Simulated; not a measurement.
## A computed series for MgI2: response to strain

Consider MgI₂ in the CdI2 type structure (space group P-3m1, No. 164; layered, stacked along the Cartesian z axis).

```
MgI2
1.0
    4.12435     0.00000     0.00000
   -2.06218     3.57179     0.00000
    0.00000     0.00000     6.83112
Mg I
1 2
Direct
  0.00000   0.00000   0.00000
  0.33333   0.66667   0.24552
  0.66667   0.33333   0.75448
```

Strains are applied to the cell and any free atomic positions relax.

Computed with PBE-D3(BJ), spin-orbit coupling left out.

Notes on the quantities. energy relative to the base: free energy F; pressure: mean of the normal stresses, compression positive.

| case | band gap | width of the top valence band | energy relative to the base | pressure | smallest direct gap |
|---|---|---|---|---|---|
| base | 3.52 eV | 1.30 eV | 0 meV/atom | 0.00 GPa | 3.76 eV |
| isotropic strain −2.50 % | 3.48 eV | 1.63 eV | +13 meV/atom | 1.80 GPa | 3.95 eV |
| isotropic strain −2.00 % | 3.50 eV | 1.55 eV | +7.9 meV/atom | 1.38 GPa | 3.92 eV |
| isotropic strain −1.50 % | 3.52 eV | 1.48 eV | +4.4 meV/atom | 0.99 GPa | 3.89 eV |
| isotropic strain −1.00 % | 3.52 eV | 1.41 eV | +1.9 meV/atom | 0.62 GPa | 3.85 eV |
| isotropic strain −0.50 % | 3.52 eV | 1.36 eV | +0.5 meV/atom | 0.30 GPa | 3.81 eV |
| isotropic strain +0.50 % | 3.52 eV | 1.25 eV | +0.4 meV/atom | -0.28 GPa | 3.72 eV |
| isotropic strain +1.00 % | 3.52 eV | 1.20 eV | +1.7 meV/atom | -0.54 GPa | 3.68 eV |
| isotropic strain +1.50 % | 3.51 eV | 1.15 eV | +3.8 meV/atom | -0.76 GPa | 3.64 eV |
| isotropic strain +3.00 % | 3.50 eV | 1.02 eV | +14 meV/atom | -1.34 GPa | 3.52 eV |

With I present, leaving out spin-orbit coupling can change the band edges. Gaps are Kohn–Sham eigenvalue differences; semilocal functionals usually give less than the measured gap. Stability against distortions was not tested.
